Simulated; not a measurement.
**Worked example: self-consistent single point of a (100) slab of AgI (cut from a parent of space group no. 186; 8 atoms in the cell)**

Level of theory: PBE, PAW files (plane waves).

Input as run:

Input:
```yaml
# AgI
crystal:
  lattice:
    - [4.565855, 0.000000, 0.000000]
    - [0.000000, 7.402440, 0.000000]
    - [0.000000, 0.000000, 19.379200]
  atoms:
    - { symbol: Ag, position_ang: [2.282927, 0.007254, 7.000000] }
    - { symbol: Ag, position_ang: [0.000000, 3.708474, 8.344800] }
    - { symbol: Ag, position_ang: [0.000000, 0.007254, 11.034400] }
    - { symbol: Ag, position_ang: [2.282927, 3.708474, 12.379200] }
    - { symbol: I, position_ang: [2.282927, 2.804933, 7.000000] }
    - { symbol: I, position_ang: [0.000000, 6.506153, 8.344800] }
    - { symbol: I, position_ang: [0.000000, 2.804933, 11.034400] }
    - { symbol: I, position_ang: [2.282927, 6.506153, 12.379200] }
basis:
  ecutwfc: 420.0 eV
kpoints:
  mp_grid: { grid: [3, 2, 1] }
hamiltonian:
  xc: pbe
  pseudopotentials: { paw: { folder: ./paw }, kind: paw }
efield:
  axis: 3
  dipole_correction: true
scf:
  occupations: { method: cold, width: 0.272 eV }
output:
  forces: true
  eigenvalues: true
```

Log, with long lists cut:

```
WARN dft: RAYON_NUM_THREADS=1 ignored (pool sized by the plan → 1); use --threads N
Pseudopotentials: kind: paw
Pseudopotential: Ag, paw, valence charge 19
Pseudopotential: I, paw, valence charge 17
Crystal: 8 atoms, lattice volume = 654.987 Å³
Basis set: ecut = 420 eV, 12863 PW (Γ), exchange–correlation on 64×100×270 points (8 copies of the dense FFT grid, shifted against one another)
Bands: 87, of which v1, the nominal top of the filled ones, is band 72 counted from 1 (71 counted from 0)
Symmetry: 2 space group operations
k-points: 4 of 6
Initial density: superposition of atomic densities (neutral atoms: chi_scale 0, normalization atom)
Initial wavefunctions: pseudopotential atomic-orbital guess
Eigensolver: davidson
Functional: x = pbe(κ = 0.804, μ = 0.2195149727645171), c = pbe(β = 0.06672455060314922)
iter 1 solved again at ethr=1.31e-3 eV; its pass at ethr=3.10e-3 eV (dr2=1.89e0 eV) is discarded
SCF iter   1: F=—  HF=-60416.297090 eV  |F-HF|=—  |Δ(HF+E_count)|=         —  Δρ=1.24e-2  dr2=1.92e0  ethr=1.31e-3  p=0.000 e·Å  D=1.25e-13 V/Å  ΔV_dip=-0.00 eV  dr2_dipole=1.28e-8  V_vac-E_F(+/−)=4.46/4.46 eV  ⟨swp⟩=1.0  Hψ=2091  notcnv=0
all-band conjugate gradients solve this SCF's bands
efield: sawtooth ramp at fractional position 0.9500 (placed from the atoms, in the widest stretch of the axis that holds none …
preconditioner: auto → Resta (q_TF=auto, 2.120 Å⁻¹)
SCF iter   2: F=—  HF=-60415.810687 eV  |F-HF|=—  |Δ(HF+E_count)|=   4.86e-1  S|Δr|=   7.24e-4  Δρ=5.29e-3  dr2=1.99e-1  ethr=1.31e-3  p=0.000 e·Å  D=1.49e-5 V/Å  ΔV_dip=-0.00 eV  dr2_dipole=2.06e-8  V_vac-E_F(+/−)=4.41/4.41 eV  ⟨swp⟩=2.0  Hψ=527  notcnv=0
SCF iter   3: F=—  HF=-60415.765481 eV  |F-HF|=—  |Δ(HF+E_count)|=   4.51e-2  S|Δr|=   2.60e-3  Δρ=2.24e-3  dr2=4.01e-2  ethr=1.38e-4  p=-0.000 e·Å  D=-9.99e-6 V/Å  ΔV_dip=0.00 eV  dr2_dipole=6.42e-9  V_vac-E_F(+/−)=4.27/4.27 eV  ⟨swp⟩=2.0  Hψ=515  notcnv=0
SCF iter   4: F=—  HF=-60415.765238 eV  |F-HF|=—  |Δ(HF+E_count)|=   2.30e-4  S|Δr|=   3.25e-4  Δρ=6.85e-4  dr2=3.21e-3  ethr=2.79e-5  p=0.000 e·Å  D=3.61e-6 V/Å  ΔV_dip=-0.00 eV  dr2_dipole=5.91e-10  V_vac-E_F(+/−)=4.21/4.21 eV  ⟨swp⟩=2.0  Hψ=439  notcnv=0
SCF iter   5: F=—  HF=-60415.766734 eV  |F-HF|=—  |Δ(HF+E_count)|=   1.50e-3  S|Δr|=   1.08e-4  Δρ=1.77e-4  dr2=3.62e-4  ethr=2.23e-6  p=-0.000 e·Å  D=-3.88e-6 V/Å  ΔV_dip=0.00 eV  dr2_dipole=9.78e-10  V_vac-E_F(+/−)=4.17/4.17 eV  ⟨swp⟩=2.0  Hψ=457  notcnv=0
SCF iter   6: F=—  HF=-60415.766785 eV  |F-HF|=—  |Δ(HF+E_count)|=   4.76e-5  S|Δr|=   1.13e-4  Δρ=8.71e-5  dr2=5.88e-5  ethr=2.51e-7  p=0.000 e·Å  D=1.60e-6 V/Å  ΔV_dip=-0.00 eV  dr2_dipole=1.84e-10  V_vac-E_F(+/−)=4.16/4.16 eV  ⟨swp⟩=2.0  Hψ=440  notcnv=0
SCF iter   7: F=—  HF=-60415.766668 eV  |F-HF|=—  |Δ(HF+E_count)|=   1.15e-4  S|Δr|=   2.83e-5  Δρ=3.41e-5  dr2=8.71e-6  ethr=4.09e-8  p=-0.000 e·Å  D=-3.70e-7 V/Å  ΔV_dip=0.00 eV  dr2_dipole=7.23e-12  V_vac-E_F(+/−)=4.16/4.16 eV  ⟨swp⟩=2.0  Hψ=611  notcnv=0
SCF iter   8: F=—  HF=-60415.766672 eV  |F-HF|=—  |Δ(HF+E_count)|=   4.18e-6  S|Δr|=   5.92e-6  Δρ=8.76e-6  dr2=7.54e-7  ethr=6.05e-9  p=-0.000 e·Å  D=-1.72e-7 V/Å  ΔV_dip=0.00 eV  dr2_dipole=6.35e-13  V_vac-E_F(+/−)=4.16/4.16 eV  ⟨swp⟩=2.0  Hψ=561  notcnv=0
SCF iter   9: F=-60415.766673 eV  HF=-60415.766673 eV  |F-HF|=6.57e-8  |Δ(HF+E_count)|=   7.02e-7  S|Δr|=   8.38e-7  Δρ=2.17e-6  dr2=4.60e-8  ethr=6.94e-11  p=-0.000 e·Å  D=-3.17e-8 V/Å  ΔV_dip=0.00 eV  dr2_dipole=9.36e-14  V_vac-E_F(+/−)=4.16/4.16 [...]
Mixer restart at iter 9: flushing history
SCF iter  10: F=—  HF=-60415.766794 eV  |F-HF|=—  |Δ(HF+E_count)|=         —  Δρ=9.66e-7  dr2=4.12e-8  ethr=3.19e-11  p=0.000 e·Å  D=4.34e-8 V/Å  ΔV_dip=-0.00 eV  dr2_dipole=4.69e-14  V_vac-E_F(+/−)=4.21/4.21 eV  ⟨swp⟩=2.0  Hψ=497  notcnv=0
SCF iter  11: F=-60415.766794 eV  HF=-60415.766794 eV  |F-HF|=7.37e-8  |Δ(HF+E_count)|=   9.22e-8  S|Δr|=   2.08e-9  Δρ=8.95e-7  dr2=8.40e-9  ethr=2.86e-11  p=-0.000 e·Å  D=-1.69e-8 V/Å  ΔV_dip=0.00 eV  dr2_dipole=2.85e-15  V_vac-E_F(+/−)=4.21/4.21 [...]
SCF 1 converged in 11 iterations: F = -60415.766794 eV  dr2 = 8.40e-9
SCF converged after 11 iterations
Stability not checked (fill_not_monotonic)
Free energy (F): -60415.766794 eV
F+E_penalty+E_count: -60415.766794 eV  (lagrangian_ev)
Harris-Foulkes:  -60415.766794 eV  (|F-HF|=7.37e-8)
Internal energy: -60415.766794 eV  (E = F + TS)
E sigma→0 (E₀):  -60415.766794 eV
Fermi energy:    0.763835 eV
Smearing:        width narrowed from 0.2720 eV (input) to 0.1890 eV after iteration 9, whose occupations did not sum to the number of electrons (Fermi level in …
Step filling:    the computed levels leave a gap of 1.4863 eV = 7.9 smearing widths
Dipole field:    D = 0.000000 V/Å  (p = 0.000000 e·Å, saw-weighted, corrected)
Work function:   Φ+ = 4.2076 eV   Φ− = 4.2077 eV
Levels:          The Fermi level and band energies are counted from a zero that moves with the ramp; work functions are not
--- Per-component energies (eV) ---
  E_band       = -4100.603406
  E_kinetic    = 2511.285528
  E_local      = -89579.746827  (includes V_loc(G=0)·N_el)
  E_nonlocal   = 594.125595
  E_hartree    = 43471.133012
  E_xc         = -1062.013010
  E_vxc        = -1241.184570  (∫ρ·V_xc dr)
  E_paw        = -34965.061829  (= ΣΔE_a)
  E_vpaw       = -3327.334205  (= ΣTr[D̂ρ^β])
  E_aug_tail   = -0.008353  (compensation charges beyond the density's cutoff)
  E_efield     = 0.000000  (sawtooth field / dipole correction)
  E_vefield    = 0.000000  (∫n·V_field dr)
  E_ewald      = 18614.519091
  E_smearing   = 0.000000  (= −TS)
  E_closure    = -0.000000  (closes the sum)
  E_count      = -0.000000  (occupations off the electron count; not in F)
  Σ components = -60415.766794   (vs F -60415.766794, Δ=0.00e0)
--- Forces (eV/Å), atoms counted from 1 ---
  atom   1  Ag     0.00000000     0.25733975     0.30732374
  atom   2  Ag    -0.00000000    -0.11234252    -0.04171960
  atom   3  Ag    -0.00000000    -0.11234268     0.04171983
  atom   4  Ag     0.00000000     0.25733957    -0.30732347
  atom   5  I     -0.00000000    -0.09178727    -0.34225868
  atom   6  I     -0.00000000    -0.05320693    -0.30908211
  atom   7  I     -0.00000000    -0.05320635     0.30908166
  atom   8  I     -0.00000000    -0.09178717     0.34225893
  max |Σ_I F_I| component: 6.40e-6 eV/Å
--- Band table (eV) ---
  k-point 0: bands = ["-90.7637", "-90.7637", "-90.5752", "-90.5752", "-54.2887", "-54.2887", "-54.2782", "-54.2782", "-54.2666", "-54.2666", "-54.0935", "-54.0935", "-54.0844", "-54.0844", "-54.0789", "-54.0789", "-45.0415", "-45.0414", "-45.0403", [...]
  k-point 1: bands = ["-90.7637", "-90.7637", "-90.5752", "-90.5752", "-54.2887", "-54.2887", "-54.2782", "-54.2782", "-54.2666", "-54.2666", "-54.0935", "-54.0935", "-54.0844", "-54.0844", "-54.0789", "-54.0789", "-45.0415", "-45.0415", "-45.0402", [...]
  k-point 2: bands = ["-90.7637", "-90.7637", "-90.5752", "-90.5752", "-54.2887", "-54.2887", "-54.2782", "-54.2782", "-54.2666", "-54.2666", "-54.0935", "-54.0935", "-54.0844", "-54.0844", "-54.0790", "-54.0790", "-45.0415", "-45.0414", "-45.0404", [...]
  k-point 3: bands = ["-90.7637", "-90.7637", "-90.5752", "-90.5752", "-54.2887", "-54.2887", "-54.2782", "-54.2782", "-54.2666", "-54.2666", "-54.0935", "-54.0935", "-54.0844", "-54.0844", "-54.0790", "-54.0790", "-45.0414", "-45.0414", "-45.0404", [...]
```

The run converged in 11 iterations.

The starting cell comes from a database of computed structures (which also holds hypothetical and non-ambient phases and stackings), without a prior relaxation at this level. The slab is cut from that crystal, and its faces are unrelaxed. Its lattice was rescaled in the plane by a random factor within 2.5 % of one. Spin-orbit coupling is off. Spin polarisation is off, though cut faces can carry moments; a gap of a slab can lie between surface states. The Fermi level lies inside the gap, where the smearing sets its place (the printed work function moved from 4.16 to 4.21 eV when the width was narrowed), so the work function here is not a property of the surface.
